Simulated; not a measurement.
Take BaTiO$_{3}$ in the cubic perovskite structure (space group Pm-3m, No. 221; a = 4.019 Å) as the base. Axes: x, y, z lie along the cube axes.

Modification: biaxial strain −2.50 %, plane normal [111], relaxed out of plane (Cartesian); in-plane vectors clamped, the third vector and the atoms free.

Level of theory: PBE (PAW, no spin-orbit coupling).

Q: Give the band edges at the high-symmetry points of the new zone, measured from its valence-band maximum.

A: 
| point | valence edge (eV) | conduction edge (eV) |
|---|---|---|
| Γ | -0.03 | 1.77 |
| T | 0.00 | 4.29 |
| H₂ | 0.00 | 4.28 |
| H₀ | 0.00 | 4.28 |
| L | -0.58 | 1.96 |
| S₀ | -0.08 | 3.60 |
| S₂ | -0.08 | 3.60 |
| F | -0.08 | 3.60 |

The gap is 1.77 eV, indirect, T → Γ.

No phonon test of stability was made. The final runs are not spin-polarised. Many cubic perovskites are stable only at high temperature; tilts and polar distortions were not tested. This is not the structure that BaTiO3 has at room temperature and ambient pressure. k-point labels follow each cell's own Brillouin zone.
